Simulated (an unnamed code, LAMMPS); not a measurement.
**Si well of 12 atomic layers along [001] in random Si0.7Ge0.3, interfaces sharp**

Cell 16.67 × 16.67 × 49.60 Å, Si513Ge135, 648 atoms. Prepared with Tersoff's 1989 multicomponent potential (SiCGe.tersoff) in LAMMPS: minimisation of the atomic positions in this fixed cell, which is under 3.0 GPa of tension with that potential. 

That structure was relaxed on in the same fixed cell with PBE, support functions at accuracy medium on the grid of 370 eV (unnamed code). Basis: localised support functions (accuracy medium) on a full density matrix. k-points: zone centre alone; occupations: Fermi-Dirac, 0.010 eV; spin polarisation not allowed. Scalar-relativistic, no spin-orbit coupling.

Problem. What does DFT change in the classical atomic positions, at the same cell?

Solution. The energy falls by 0.3 meV an atom over 3 steps; atoms move by 0.011 Å root mean square, 0.03 Å at most.
| quantity | classical minimum | after DFT steps |
|---|---|---|
| 4-fold atoms (%) | 100.0 | 100.0 |
| spread of bond angles (°) | 0.9 | 1.1 |
